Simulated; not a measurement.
Base system: AlP in the zinc blende structure (space group F-43m, No. 216; a = 5.5078 Å). Axes: x, y, z lie along the cube axes.

(Cell as relaxed with PBE.)

Levels (PAW): PBE (420 eV, no spin-orbit coupling); r2SCAN (500 eV, no SOC).

Each level relaxes its own structure.

| base | PBE | r2SCAN |
|---|---|---|
| volume per atom | 20.88 Å³ | 20.56 Å³ |
| lattice parameter a | 10.408 bohr | 10.353 bohr |
| band gap | 1.63 eV | 1.93 eV |

One thing is altered: uniaxial strain ε_yy = +2.12 %, all other strain components held at zero, atoms relaxed at fixed cell.

| quantity | PBE | r2SCAN |
|---|---|---|
| valence-band top at Γ (three highest levels, from the VBM) | 0.00, 0.00, -0.10 eV | ? |
| electron mass | 0.89 mₑ along k, 0.26 mₑ across (at X) | ? |
| valley order (the lowest conduction-band minima on the path, energy above the VBM, named in the base's zone) | X along [001] 1.60 eV; X along [010] 1.71 eV; L along [1-1-1] 2.60 eV; Γ 2.87 eV | ? |

Task: What does r2SCAN give?

Result: 
- valence-band top at Γ (three highest levels, from the VBM), r2SCAN: 0.00, 0.00, -0.11 eV
- electron mass, r2SCAN: 0.78 mₑ along k, 0.25 mₑ across (at X)
- valley order (the lowest conduction-band minima on the path, energy above the VBM, named in the base's zone), r2SCAN: X along [001] 1.89 eV; X along [010] 2.01 eV; L along [1-1-1] 3.15 eV

They order the valleys differently. Neither level is exact; r2SCAN is the comparison here, not a measurement.

Effective masses come from finite differences of ±0.01 Å⁻¹. Along k means along the line from Γ to the band edge. Stability against distortions was not tested.
